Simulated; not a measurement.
```
AlAs
1.0
    0.00000     2.83740     2.83740
    2.83740     0.00000     2.83740
    2.83740     2.83740     0.00000
Al As
1 1
Direct
  0.00000   0.00000   0.00000
  0.75000   0.75000   0.75000
```

Computed with r2SCAN, rigid bands (plane waves, PAW, scalar-relativistic). Condition of this run: functional r2SCAN on the same cell. How the cell was made: cell and atoms relaxed with PBEsol.

Q: Predict the electron conductivity mass (n e² τ/σ) at 300 K, by direction if it differs.

A: 0.33 mₑ.

Q: And the band gap?

A: 1.81 eV at this level; semilocal functionals usually fall short of the measured gap.

Rigid bands, one relaxation time for all states, no polarons. Spin-orbit coupling is left out; where it splits the top of the valence band it changes the hole mass and lowers the gap by about a third of the splitting. Geometry: cell and atoms relaxed with PBEsol.
